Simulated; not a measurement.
Si0.375Ge0.625 (zinc blende type, (001) cell of 16 atoms) strained to Si (held in plane at the lattice of Si; the alloy is one fixed pattern in a 16-atom cell, repeated, and so ordered), space group Pm.

The geometry comes from a PBE relaxation.

```yaml
crystal:
  lattice:
    - [7.73808, 0.00000, 0.00000]
    - [0.00000, 7.73808, 0.00000]
    - [0.00000, 0.00000, 5.75501]
  atoms:
    - { symbol: Ge, position: [0.00375, 0.00000, 0.98931] }
    - { symbol: Ge, position: [0.00652, 0.50000, 0.99563] }
    - { symbol: Ge, position: [0.49674, 0.00000, 0.00160] }
    - { symbol: Si, position: [0.49366, 0.50000, 0.00696] }
    - { symbol: Ge, position: [0.24790, 0.00000, 0.26049] }
    - { symbol: Si, position: [0.25116, 0.50000, 0.25425] }
    - { symbol: Ge, position: [0.75226, 0.00000, 0.24840] }
    - { symbol: Ge, position: [0.74846, 0.50000, 0.24278] }
    - { symbol: Si, position: [0.24672, 0.25511, 0.49876] }
    - { symbol: Si, position: [0.24672, 0.74489, 0.49876] }
    - { symbol: Ge, position: [0.75329, 0.25201, 0.50438] }
    - { symbol: Ge, position: [0.75329, 0.74799, 0.50438] }
    - { symbol: Si, position: [0.00575, 0.25219, 0.74563] }
    - { symbol: Si, position: [0.00575, 0.74781, 0.74563] }
    - { symbol: Ge, position: [0.49402, 0.25524, 0.75153] }
    - { symbol: Ge, position: [0.49402, 0.74476, 0.75153] }
```

Level of theory: HSE06 (plane waves to 420 eV, PAW). Spin–orbit coupling is left out. Its k-point mesh 2×2×3, Fermi–Dirac width 0.01 eV. HSE06 ran on meshes of its own (2×2×3); its edges and gaps are taken over the mesh and over extra points off it, mostly where PBE has its edges.

Task: List the levels next to the gap at (0.000, 0.000, 0.500) of this cell's own (folded) zone, from the top of the valence band (the table ends after a fixed count of bands, which can cut a degenerate set).

Result: 
```csv
band,E − E_v (eV)
v4,-1.473
v3,-1.345
v2,-1.249
v1,-1.200
c1,0.866
c2,1.108
c3,1.126
c4,1.248
```
